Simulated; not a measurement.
Consider Cr in the bcc (W type) structure (space group Im-3m, No. 229; a = 2.814 Å; non-magnetic).

The other end (x = 1) is Fe in the bcc (W type) structure (space group Im-3m, No. 229; ferromagnetic): 10.82 Å³/atom, gap zero.

The values are results of PBEsol (plane waves to 420 eV, PAW, spin-orbit coupling left out), not measurements.

Base values:

The largest site moment is 0.00 μB and the magnetic state is non-magnetic. The volume per atom is 11.14 Å³.

Perturbation: a fraction x = 0.25 of the Cr sites is given to Fe, ordered in a cell of 4 atoms (starting symmetry Cmmm) and fully relaxed.

Starting cell:

```yaml
crystal:
  lattice:
    - [-1.40373, 1.40373, -1.40373]
    - [1.40373, -1.40373, -1.40373]
    - [-5.61491, -5.61491, 0.00000]
  atoms:
    - { symbol: Cr, position: [0.00000, 0.00000, 0.00000] }
    - { symbol: Fe, position: [0.50000, 0.50000, 0.75000] }
    - { symbol: Cr, position: [0.00000, 0.00000, 0.50000] }
    - { symbol: Cr, position: [0.50000, 0.50000, 0.25000] }
```

How does this affect the largest site moment?

The largest site moment goes from zero to 1.80 μB.

Estimate the effect on the magnetic state.

The magnetic state becomes ferromagnetic (base: non-magnetic).

How does this affect the mixing energy?

The mixing energy amounts to +0.03 eV/atom (to 0.01 eV only: unlike meshes or grids).

Estimate the effect on the volume per atom.

The volume per atom falls by 0.13 Å³ to 11.01 Å³.

The magnetic state is the one reached from the starting moments; the real material's order can differ, and small cells can't hold many antiferromagnetic ones. These are small ordered cells, not random alloys; other orderings at the same x differ. Stability against distortions was not tested. Seeded moments were not kept for the base. Spin-polarised in the final run: Cr3Fe and Fe; the other runs are not. Real Cr is antiferromagnetic at low temperature and ambient pressure, an order that this cell doesn't hold.

The program is a first-principles code.
